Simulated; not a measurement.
Base system: BaTiO₃ (space group R3m, No. 160; a = 5.635 Å, c = 6.926 Å (hexagonal axes)).

Levels (PAW, earlier PAW set): PBEsol (420 eV, no spin-orbit coupling); PBEsol+SOC (420 eV, with spin-orbit coupling).

The geometry is relaxed with PBEsol.

| Property | Value |
|---|---|
| PBEsol gap character | indirect, T → Γ |
| PBEsol lowest conduction level above the VBM at special points | Γ 2.32 eV; L 2.48 eV; S₀ 3.90 eV; S₂ 3.90 eV |
| PBEsol smallest direct gap | 2.62 eV |

With PBEsol+SOC at the same geometry, the gap stays indirect, from the region of T to Γ (the highest valence level is now labelled H₀, a point that in this cell all but coincides with T); the electron mass comes out as 0.79 mₑ along c, 1.1 mₑ across (at Γ); the lowest conduction level above the VBM at special points changes from Γ 2.32 eV; L 2.48 eV; S₀ 3.90 eV; S₂ 3.90 eV to Γ 2.31 eV; L 2.48 eV; S₀ 3.89 eV; S₂ 3.89 eV; the smallest direct gap falls by 0.052 eV, from 2.62 eV to 2.56 eV.

Single points use the geometry relaxed with PBEsol. The spin-orbit shifts are approximate. Masses are band curvatures over ±0.01 Å⁻¹ around the edge. Stability against distortions was not tested. The runs without spin-orbit coupling are not spin-polarised. This is not the structure that BaTiO3 has at room temperature and ambient pressure.
